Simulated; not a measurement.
## O on the 1x1 (10-10) surface of wurtzite AlN (cut with top plane Al + N), one in a 2x1 cell, started at the site 'top Al #2'

Computed with r2SCAN, at the PBE geometry and the start's symmetry (plane waves to 500 eV, PAW).

Slab: 33 atoms, 8.9 Å thick at the start under the adsorbate (thin: gaps and levels are the slab's own); k 3x4x1, smearing 0.01 eV, dipole-corrected; single point; on the structure that PBE left under its start's symmetry; spin-polarised, ending with about 2.0 μB a cell, a value that depends on the mesh; orders that need a larger cell were not tried, no spin-orbit, no U, no dispersion correction. The slab shows no gap on its mesh. The program's check for a lower electronic state was not made.

| Property | Result |
|---|---|
| adsorption energy against ½ O2(g) at the same level | -0.31 eV |
| change of the step from the bottom to the top vacuum level, against the clean slab | 0.46 eV |
| height of the binding atom over the mean of the host atoms within 0.3 Å of the top one | 2.273 bohr |
| nearest host atoms of the binding atom | Al at 1.86 Å, Al at 1.86 Å, N at 2.24 Å |
| note | the adsorbate left its starting site by 2.1 Å |

A negative adsorption energy means that the adsorbate is more stable on the surface than in its reference.
